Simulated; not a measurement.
Base system: V in the bcc (W type) structure (space group Im-3m, No. 229; a = 2.959 Å).

The other end (x = 1) is Sc in the bcc (W type) structure (space group Im-3m, No. 229; the high-temperature phase of Sc, which is hcp at ambient conditions): 23.87 Å³/atom, gap zero.

Level of theory: DFT with PBEsol, PAW potentials and a 420 eV plane-wave cutoff, no spin-orbit coupling, earlier PAW set.

Base values:

| Item | Result |
|---|---|
| Largest site moment | 0.00 μB |
| Volume per atom | 12.95 Å³ |

Modification: Sc replaces 75.0 % of the V, ordered in a cell of 4 atoms (starting symmetry P4/mmm) and fully relaxed.

Tabulated Pauling electronegativity and covalent radius: V 1.63, 1.53 Å; Sc 1.36, 1.70 Å.

Starting cell:

```
Sc3V
1.0
    0.00000    -3.48367     0.00000
    0.00000     0.00000    -3.48367
    6.96733     0.00000     0.00000
Sc V
3 1
Direct
  0.00000   0.00000   0.00000
  0.50000   0.50000   0.75000
  0.00000   0.00000   0.50000
  0.50000   0.50000   0.25000
```

Question: How does this affect the largest site moment, volume per atom and mixing energy?

Answer: The largest site moment goes from zero to 2.02 μB; the volume per atom increases by 8.36 Å³ (12.95 Å³ → 21.31 Å³); the mixing energy is +0.13 eV/atom (to 0.01 eV only: unlike meshes or grids) (against bcc Sc, not the ambient hcp phase).

The magnetic state is the one reached from the starting moments; the real material's order can differ, and small cells can't hold many antiferromagnetic ones. These are small ordered cells, not random alloys; other orderings at the same x differ. Whether these cells are dynamically stable was not tested. Starting moments died away, wholly or in part, for the base; another magnetic solution may exist. Spin-polarised in the final run: Sc3V; the other runs are not. Sc has a high density of states at the Fermi level and may be magnetic at this level.
